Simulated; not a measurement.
Consider a 80-atom cell of (In,Ga)2O3 started in the bixbyite structure, site fractions In 0.375, Ga 0.625, short-range order -0.02 in the first shell of the mixed sites (0 is random, a negative value favours unlike neighbours), space group P1 at the end. Its start:

```xyz
80
Lattice="9.7444 -0.0075 0.0056 -0.0075 9.7424 0.0016 0.0056 0.0016 9.7431" Properties=species:S:1:pos:R:3 pbc="T T T"
Ga     7.2292     2.3566     2.4459
In     2.3983     7.3046     7.3658
Ga     2.4811     2.3968     2.4604
Ga     7.4104     7.3411     7.3710
Ga     2.4372     7.3723     2.4074
Ga     7.3604     2.4154     7.3294
In     2.4065     2.4433     7.2754
Ga     7.2577     7.3413     2.4025
In     9.6786     2.3212     4.5604
In     4.8997     7.3883     9.5165
In     0.3240     4.8604     2.3730
In     5.2228    -0.0190     7.2422
In     4.6659     4.8744     7.3272
Ga     9.3464    -0.0500     2.4229
Ga     2.3962     0.2434     4.8203
Ga     7.3508     5.2200     0.0428
In     7.2813     4.5241     4.9070
Ga     2.3177     9.4734     0.0921
Ga    -0.0365     7.3603     0.3263
Ga     4.8931     2.3275     5.0996
Ga     0.2780    -0.0227     7.3340
Ga     5.2368     4.9083     2.4274
Ga     2.4669     4.5935     0.0627
Ga     7.2348     9.3687     4.8124
Ga     4.4821    -0.0014     2.4837
Ga     9.3899     4.9153     7.4041
Ga     7.3502     0.3206    -0.0051
In     2.5495     5.1844     4.7815
In     4.8905     2.4416     0.3866
In    -0.0308     7.3064     5.1718
Ga     4.9109     7.3364     4.4651
In    -0.0178     2.4700     9.4448
O      3.3982     5.9908     8.7568
O      8.1121     1.0112     3.7009
O      1.2772     3.3156     1.1458
O      6.0535     8.1367     5.9117
O      8.5720     1.4626     1.1949
O      3.9234     6.4647     5.9558
O      6.1001     1.5355     8.6036
O      1.1695     6.4687     3.6116
O      3.7248     3.4062     8.6733
O      8.5292     8.2175     3.6551
O      1.1333     0.9144     3.3482
O      6.2026     5.9834     8.3007
O      8.5141     3.6752     3.2867
O      3.6366     8.8148     8.4019
O      3.5372     3.6314     5.8281
O      8.1832     8.6192     1.0697
O      1.0085     1.3499     6.0650
O      5.9989     6.3587     1.2265
O      3.7441     3.9087     1.6005
O      8.5539     8.7275     6.4220
O      5.8520     3.3009     3.6828
O      0.9341     8.3295     8.6600
O      8.7356     3.3643     6.1818
O      3.6932     8.3293     1.2657
O      3.7914     1.4879     3.6603
O      8.7593     6.4241     8.6385
O      5.9940     0.9833     1.5636
O      1.1102     5.8258     6.3713
O      3.8408     6.0864     3.2311
O      8.5725     1.0415     8.1967
O      5.9192     8.6550     3.3203
O      1.1302     3.9766     8.2995
O      1.5667     3.5996     3.7487
O      6.5263     8.6231     8.6459
O      1.4987     8.6483     5.9590
O      6.4922     3.8003     1.1769
O      1.0504     8.6575     1.5155
O      6.0634     3.5659     6.4437
O      8.5542     6.0435     1.4601
O      3.6943     0.9992     6.1774
O      3.2411     1.1173     1.1543
O      8.1910     6.0144     6.1322
O      3.3095     8.6073     3.8291
O      8.1501     3.8218     8.6676
O      1.4964     1.0713     8.6967
O      6.3916     6.0628     3.7515
O      1.5455     6.0958     0.9780
O      6.4233     1.1390     5.7931
```

The mixing enthalpy is taken against the end members in the bixbyite type (which need not be the stable form of Ga2O3), relaxed in the same cell and mesh.

The numbers are results of PBE (plane waves to 420 eV, PAW), not measurements. No spin–orbit coupling; PBE gaps are too small against experiment. Its k-point mesh 2×2×2 shifted by 0.5, 0.5, 0.5, Fermi–Dirac width 0.01 eV.

```tsv
end member	weight	volume per atom (Å³)	PBE gap (eV)
In2O3	0.375	13.62	0.94
Ga2O3	0.625	10.39	2.26
```

Task: Predict the alloy's volume, bond lengths, mixing enthalpy and gap.

Result: 
- volume per atom = 11.56 Å³
- Ga–O bonds = 2.052 Å on average, from 1.946 to 2.240 (120)
- In–O bonds = 2.184 Å on average, from 2.094 to 2.255 (72)
- mixing enthalpy per site of the mixed sublattice = 88 meV
- departure of the mean lattice parameter from Vegard's line = under 0.15 %, inside the noise of the relaxations
- PBE gap over the mesh and listed points off it = 1.45 eV
